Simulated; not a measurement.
# MgS: response to strain

The parent structure is MgS in the rock salt structure (space group Fm-3m, No. 225; a = 5.230 Å). Axes: x, y, z lie along the cube axes.

Strains are applied to the cell and any free atomic positions relax; under biaxial strain the out-of-plane vector relaxes too.

The values are results of PBE/PAW, without spin-orbit coupling, not measurements.

Notes on the quantities. in-plane stress: mean in-plane stress (compression positive); energy relative to the base: free energy F.

```tsv
change	in-plane stress	gap character	energy relative to the base	out-of-plane strain
base	–	–	0 meV/atom	–
biaxial strain −2.50 %, plane normal [001], relaxed out of plane	+4.6 GPa	indirect, Γ → X	+12 meV/atom	+1.58 %
biaxial strain −1.50 %, plane normal [001], relaxed out of plane	+2.6 GPa	indirect, Γ → X	+4.2 meV/atom	+0.93 %
biaxial strain −1.00 %, plane normal [001], relaxed out of plane	+1.7 GPa	indirect, Γ → X	+1.8 meV/atom	+0.62 %
biaxial strain −0.50 %, plane normal [001], relaxed out of plane	+0.8 GPa	indirect, Γ → X	+0.4 meV/atom	+0.31 %
biaxial strain +0.50 %, plane normal [001], relaxed out of plane	-0.7 GPa	indirect, Γ → M	+0.4 meV/atom	-0.29 %
biaxial strain +1.00 %, plane normal [001], relaxed out of plane	-1.5 GPa	indirect, Γ → M	+1.7 meV/atom	-0.59 %
biaxial strain +1.50 %, plane normal [001], relaxed out of plane	-2.1 GPa	indirect, Γ → M	+3.7 meV/atom	-0.87 %
biaxial strain +2.00 %, plane normal [001], relaxed out of plane	-2.7 GPa	indirect, Γ → M	+6.4 meV/atom	-1.15 %
biaxial strain +3.00 %, plane normal [001], relaxed out of plane	-3.8 GPa	indirect, Γ → M	+14 meV/atom	-1.69 %
```

No phonon test of stability was made. k-point labels follow each cell's own Brillouin zone.
